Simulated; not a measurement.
**Pressure series in Ba2ZnN2**

Consider Ba2ZnN2 (space group I4/mmm, No. 139; a = 4.1243 Å, c = 12.7942 Å).

Cell and atoms are relaxed at each pressure.

Calculations: PBEsol/PAW, no SOC.

Computed cases, in order: pressure −2 GPa; pressure −1 GPa; 0 GPa (base); pressure 0.9 GPa; pressure 2.1 GPa; pressure 9 GPa; pressure 15 GPa; pressure 22.5 GPa; pressure 30 GPa.

**Question.** Between which two neighbouring cases does the band gap open or close?

**Answer.** Between pressure 2.1 GPa (0.31 eV) and pressure 9 GPa (zero). The whole series: pressure −2 GPa: 0.50 eV; pressure −1 GPa: 0.46 eV; 0 GPa (base): 0.42 eV; pressure 0.9 GPa: 0.37 eV; pressure 2.1 GPa: 0.31 eV; pressure 9 GPa: zero; pressure 15 GPa: zero; pressure 22.5 GPa: zero; pressure 30 GPa: zero.

The mesh was chosen for an insulator and is coarse for the gapless case. Load acts through the strain it causes; cell and atoms are relaxed under it. Stability against distortions was not tested. Competing high-pressure phases were not computed. All final runs are without spin polarisation. The zero or small gap of Ba2ZnN2 under pressure 9 GPa and Ba2ZnN2 under pressure 15 GPa can change with the level of theory.
